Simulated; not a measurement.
The parent structure is HfO₂ (space group P4_2/nmc, No. 137; a = 3.5675 Å, c = 5.1667 Å).

Now apply this change: cell and atoms relaxed at a pressure of 30 GPa.

Levels (PAW, earlier PAW set): PBEsol (420 eV, no spin-orbit coupling); r2SCAN (500 eV, no spin-orbit coupling).

The geometry is relaxed with PBEsol.

| Property | Result |
|---|---|
| PBEsol gap character | indirect, M–A (38 % along) → Γ |
| PBEsol width of the top valence band | 1.58 eV |
| PBEsol band gap | 4.30 eV |
| PBEsol pressure | 29.99 GPa |

### Question
How does going to r2SCAN change the gap character, width of the top valence band, band gap and pressure?

### Answer
The gap character becomes indirect, M–A (12 % along) → Γ (PBEsol: indirect, M–A (38 % along) → Γ); the width of the top valence band grows by 0.04 eV, from 1.58 eV to 1.62 eV; the band gap rises by 0.67 eV to 4.97 eV; the pressure grows by 3.95 GPa, from 29.99 GPa to 33.94 GPa.

Single points use the geometry relaxed with PBEsol. Their cutoffs differ, which shifts pressures a little. With Hf present, leaving out spin-orbit coupling can change the band edges. Load acts through the strain it causes; cell and atoms are relaxed under it. Stability against distortions was not tested. Competing high-pressure phases were not computed. This is not the structure that HfO2 has at room temperature and ambient pressure.
